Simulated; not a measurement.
Substrate model: Si(111) 1x1 surface, 6 top atoms, 3 bilayers, bottom bilayer H-capped and fixed, every top atom capped by H; cell 11.5 x 6.6 Å; two neighbouring H replaced by OH; about 7 Å thick over the host's atoms, 18 atoms held. Computed with PBE-D3(BJ) (plane waves to 420 eV, PAW). k mesh 1 x 2 x 1. The slab states were run without spin polarisation. Slab thickness, cell and mesh are as stated and are not converged limits. All energies are electronic energies at 0 K, without vibrations. Each state was relaxed from one prepared geometry.

One TMG a cell is brought to Si(111):H with two OH. Relaxed result near the molecule:

| atom | x (Å) | y (Å) | z (Å) |
|---|---|---|---|
| H(29) | 3.824 | -0.055 | 10.984 |
| H(44) | 7.694 | 0.080 | 11.029 |
| H(45) | 9.631 | 3.298 | 11.032 |
| O(46) | 5.415 | 3.437 | 11.185 |
| H(47) | 4.458 | 3.507 | 11.393 |
| O(48) | 2.343 | 3.457 | 11.131 |
| H(49) | 1.716 | 3.079 | 11.767 |
| Ga(a0) | 6.200 | 3.114 | 13.362 |
| C(a1) | 4.579 | 4.041 | 14.051 |
| H(a2) | 3.653 | 3.493 | 13.824 |
| H(a3) | 4.644 | 4.121 | 15.147 |
| H(a4) | 4.495 | 5.062 | 13.654 |
| C(a5) | 7.901 | 4.132 | 13.257 |
| H(a6) | 8.032 | 4.734 | 14.168 |
| H(a7) | 8.775 | 3.478 | 13.146 |
| H(a8) | 7.879 | 4.834 | 12.412 |
| C(a9) | 6.198 | 1.127 | 13.365 |
| H(a10) | 7.188 | 0.698 | 13.158 |
| H(a11) | 5.867 | 0.751 | 14.344 |
| H(a12) | 5.494 | 0.735 | 12.616 |

### Question
What is the adsorption energy against the free TMG and the slab before, and how much of it is dispersion?

### Answer
-0.64 eV (negative: bound); the D3 term gives -0.49 eV of it. Its closest contacts to the rest of the cell: H(a10)...H(44) 2.27 Å, H(a7)...H(45) 2.29 Å, Ga(a0)...O(46) 2.34 Å.

Here TMG is trimethylgallium.
